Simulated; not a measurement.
**Response to strain in Rh**

Take Rh in the fcc (Cu type) structure (space group Fm-3m, No. 225; a = 3.8322 Å; relaxed with 0.1 eV smearing) as the base. Axes: x, y, z lie along the cube axes.

Strains are applied to the cell and any free atomic positions relax; under biaxial strain the out-of-plane vector relaxes too.

Calculations: PBE (PAW; 420 eV plane waves; scalar-relativistic without spin-orbit coupling), earlier PAW set.

Notes on the quantities. pressure: mean of the normal stresses, compression positive; energy relative to the base: free energy F.

```csv
change,pressure,shortest interatomic distance,space group,energy relative to the base
base,0.0 GPa,2.710 Å,Fm-3m (No. 225),0 meV/atom
"biaxial strain −1.13 %, plane normal [001], relaxed out of plane",(withheld),(withheld),I4/mmm (No. 139),(withheld)
"biaxial strain +4.57 %, plane normal [111], relaxed out of plane",-12.6 GPa,2.710 Å,R-3m (No. 166),+85 meV/atom
isotropic strain −2.65 %,25.3 GPa,2.638 Å,Fm-3m (No. 225),+79 meV/atom
uniaxial strain ε_xx = −1.92 %,5.2 GPa,2.684 Å,I4/mmm (No. 139),+6.8 meV/atom
```

Problem. Fill in the withheld entries from the trend.

Solution. 
- biaxial strain −1.13 %, plane normal [001], relaxed out of plane, pressure: 3.4 GPa
- biaxial strain −1.13 %, plane normal [001], relaxed out of plane, shortest interatomic distance: 2.679 Å
- biaxial strain −1.13 %, plane normal [001], relaxed out of plane, energy relative to the base: +5.0 meV/atom

Whether these cells are dynamically stable was not tested. All final runs are without spin polarisation. Rh lies near a magnetic instability that expansion can trigger; it was not tested.
